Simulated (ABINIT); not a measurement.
Troubleshooting ABINIT: a failed run on CuRhO₂ (R-3m, 4 atoms in the cell). The aim is a self-consistent single point with DFT, PBEsol, plane waves, PAW (JTH v2.0 PBE PAW, files made for PBE).

Cell that was meant: a = 5.9908 Å, b = 5.9908 Å, c = 5.9908 Å, α = 29.74°, β = 29.74°, γ = 29.74°.

Part of the input:

```
         0.1110000000    0.1110000000    0.1110000000
         0.8890000000    0.8890000000    0.8890000000
ecut 60 Ry
ixc -116133
occopt 7
tsmear 0.00367493
nband 31
```

Output (repeated stretches shortened):

```
    or (much preferred) use input primitive vectors that are accurate to better than 1.0e-8.
    This message will only be printed once, even if there are other datasets where tolsym is bigger than 1.0e-8.
...

 symlatt: the Bravais lattice is hR (rhombohedral)
 symspgr: spgroup= 166  R-3 m   (=D3d^5)
 symspgr: optical characteristics = uniaxial
 Optical axis (in reduced coordinates, real space ) :   1   1   1
 Perdew, Burke & Ernzerhof SOL
 J. P. Perdew, A. Ruzsinszky, G. I. Csonka, O. A. Vydrov, G. E. Scuseria, L. A. Constantin, X. Zhou, and K. Burke, Phys. Rev. Lett. 100, 136406 (2008)
 Perdew, Burke & Ernzerhof SOL
 J. P. Perdew, A. Ruzsinszky, G. I. Csonka, O. A. Vydrov, G. E. Scuseria, L. A. Constantin, X. Zhou, and K. Burke, Phys. Rev. Lett. 100, 136406 (2008)

 LMac pawujat is:            0
getng is called for the coarse grid:
 For input ecut=  3.000000E+01 best grid ngfft=      60      60      60
       max ecut=  3.465414E+01

 ==== FFT mesh ====
  FFT mesh divisions ........................    60   60   60
  Augmented FFT divisions ...................    61   61   60
  FFT algorithm .............................   312
  FFT cache size ............................    16
 getmpw: optimal value of mpw= 2501
getng is called for the fine grid:
 Using supplied coarse mesh as initial guess.
 For input ecut= -1.000000E+00 best grid ngfft=      60      60      60
       max ecut=  3.465414E+01

 ==== FFT mesh ====
  FFT mesh divisions ........................    60   60   60
  Augmented FFT divisions ...................    61   61   60
  FFT algorithm .............................   312
  FFT cache size ............................    16
 Symmetries : space group R-3 m (#166); Bravais hR (rhombohedral)

 getdim_nloc: deduce lmnmax  =  18, lnmax  =   6,
                      lmnmaxso=  18, lnmaxso=   6.

--- !ERROR
src_file: m_memeval.F90
src_line: 2443
mpi_rank: 0
message: |
    The value of (paw)ecutdg is zero or negative, which is forbidden.
...

 abinit_abort: decision taken to exit. Check above messages for more info
Abort(13) on node 0 (rank 0 in comm 0): application called MPI_Abort(MPI_COMM_WORLD, 13) - process 0

--- !ERROR
src_file: m_memeval.F90
src_line: 2443
mpi_rank: 0
message: |
    The value of (paw)ecutdg is zero or negative, which is forbidden.
...
```

**Question.** Read the log: what does the program object to, and what is the fix?

**Answer.** The fault is no cutoff for the fine PAW grid. PAW runs need a second, finer grid for the compensation charges. To fix it, give the fine-grid cutoff. The program stopped before any SCF iteration.

An input that runs soundly differs in these lines (not the only fix; some lines may just follow from the change or write a value another way):
```diff
+pawecutdg 120 Ry
```

With that input, the run converged in 26 iterations: free energy E − TS -9289.55 eV; top of the valence band (on the code's own zero) 7.45 eV; gap on the k-point mesh 0.67 eV; pressure -1.82 GPa; largest force (vector length) 1.264 eV/Å (DFT, PBEsol, plane waves, PAW (JTH v2.0 PBE PAW, files made for PBE)).

On the sound input: the starting cell comes from a database of published, mostly measured structures (it also holds non-ambient and calculated ones), without a prior relaxation at this level. The potentials were made for another functional than the one used. Forces in this geometry exceed 1 eV/Å.

These are the values that this program gave, and no reference: the one-centre exchange-correlation terms come from a truncated expansion.
